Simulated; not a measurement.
Start of a relaxation of (GaP)3/(AlAs)3 wurtzite (11-20) superlattice on GaP (GaP and AlAs held in this type, which need not be the stable form):

```yaml
crystal:
  lattice:
    - [6.72243, 0.00000, 0.00000]
    - [0.00000, 6.39576, 0.00000]
    - [0.00000, 0.00000, 12.04991]
  atoms:
    - { symbol: Ga, position: [0.00000, 0.00000, 0.00000] }
    - { symbol: P, position: [0.00000, 0.37600, 0.00000] }
    - { symbol: Ga, position: [0.66667, 0.50000, 0.00000] }
    - { symbol: P, position: [0.66667, 0.87600, 0.00000] }
    - { symbol: Ga, position: [0.50000, 0.00000, 0.16108] }
    - { symbol: P, position: [0.50000, 0.37600, 0.16108] }
    - { symbol: Ga, position: [0.16667, 0.50000, 0.16108] }
    - { symbol: P, position: [0.16667, 0.87600, 0.16108] }
    - { symbol: Ga, position: [0.00000, 0.00000, 0.32216] }
    - { symbol: P, position: [0.00000, 0.37600, 0.32216] }
    - { symbol: Ga, position: [0.66667, 0.50000, 0.32216] }
    - { symbol: P, position: [0.66667, 0.87600, 0.32216] }
    - { symbol: Al, position: [0.50000, 0.00000, 0.48882] }
    - { symbol: As, position: [0.50000, 0.37600, 0.48882] }
    - { symbol: Al, position: [0.16667, 0.50000, 0.48882] }
    - { symbol: As, position: [0.16667, 0.87600, 0.48882] }
    - { symbol: Al, position: [0.00000, 0.00000, 0.66108] }
    - { symbol: As, position: [0.00000, 0.37600, 0.66108] }
    - { symbol: Al, position: [0.66667, 0.50000, 0.66108] }
    - { symbol: As, position: [0.66667, 0.87600, 0.66108] }
    - { symbol: Al, position: [0.50000, 0.00000, 0.83333] }
    - { symbol: As, position: [0.50000, 0.37600, 0.83333] }
    - { symbol: Al, position: [0.16667, 0.50000, 0.83333] }
    - { symbol: As, position: [0.16667, 0.87600, 0.83333] }
```

Calculation: PBE (plane waves to 420 eV, PAW). Scalar-relativistic, without spin–orbit coupling. Its k-point mesh 4×4×2, Fermi–Dirac width 0.01 eV.

Held fixed: cell quantities a, b, angles; free forces relaxed under 0.02 eV/Å.

Q: What does it relax into, and how much energy is released?

A: The energy falls by 0.231 eV, and the end has space group Pmc2_1, which the start had and the run cannot lower.

```yaml
crystal:
  lattice:
    - [6.72243, 0.00000, 0.00000]
    - [0.00000, 6.39576, 0.00000]
    - [0.00000, 0.00000, 12.05938]
  atoms:
    - { symbol: Ga, position: [0.99374, 0.00656, 0.00214] }
    - { symbol: P, position: [0.00319, 0.37822, 0.00048] }
    - { symbol: Ga, position: [0.67292, 0.50656, 0.00214] }
    - { symbol: P, position: [0.66347, 0.87822, 0.00048] }
    - { symbol: Ga, position: [0.49577, 0.00594, 0.16108] }
    - { symbol: P, position: [0.50273, 0.37905, 0.16108] }
    - { symbol: Ga, position: [0.17090, 0.50594, 0.16108] }
    - { symbol: P, position: [0.16394, 0.87905, 0.16108] }
    - { symbol: Ga, position: [0.99374, 0.00656, 0.32002] }
    - { symbol: P, position: [0.00319, 0.37822, 0.32167] }
    - { symbol: Ga, position: [0.67292, 0.50656, 0.32002] }
    - { symbol: P, position: [0.66347, 0.87822, 0.32167] }
    - { symbol: Al, position: [0.50389, 0.99270, 0.48674] }
    - { symbol: As, position: [0.50746, 0.37434, 0.48837] }
    - { symbol: Al, position: [0.16278, 0.49270, 0.48674] }
    - { symbol: As, position: [0.15921, 0.87434, 0.48837] }
    - { symbol: Al, position: [0.00132, 0.99331, 0.66108] }
    - { symbol: As, position: [0.00894, 0.37407, 0.66108] }
    - { symbol: Al, position: [0.66535, 0.49331, 0.66108] }
    - { symbol: As, position: [0.65773, 0.87407, 0.66108] }
    - { symbol: Al, position: [0.50389, 0.99270, 0.83542] }
    - { symbol: As, position: [0.50746, 0.37434, 0.83378] }
    - { symbol: Al, position: [0.16278, 0.49270, 0.83542] }
    - { symbol: As, position: [0.15921, 0.87434, 0.83378] }
```
